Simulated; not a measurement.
## Effect of isotropic strain −0.19 % on P

Take P in the black-P type structure (space group Cmce, No. 64; a = 3.350 Å, b = 9.898 Å, c = 3.827 Å; layered, stacked along the Cartesian y axis) as the base.

Perturbation: the cell is scaled by 0.9981 in all directions, atoms relaxed at fixed cell.

All numbers come from PBEsol-D3(BJ), no spin-orbit coupling. Γ-centred 15×15×12 mesh, Fermi–Dirac width 0.05 eV.

The volume per atom shrinks by 0.09 Å³ (15.86 Å³ → 15.77 Å³) and the space group is still Cmce (No. 64). The energy is nearly the same and the pressure (mean of the normal stresses, compression positive) goes from zero to 0.3 GPa. The band gap is still zero. Real black phosphorus is a semiconductor with a small gap: this level binds the layers too strongly and relaxes the base to a cell much too small, so both cells here are overlapping-band metals, unlike the real crystal.

Final structure:

```
P
1.0
    1.67177    -4.93969     0.00000
    1.67177     4.93969     0.00000
    0.00000     0.00000     3.81941
P
4
Direct
  0.88858   0.11142   0.05628
  0.11142   0.88858   0.94372
  0.38858   0.61142   0.44372
  0.61142   0.38858   0.55628
```

Whether these cells are dynamically stable was not tested.
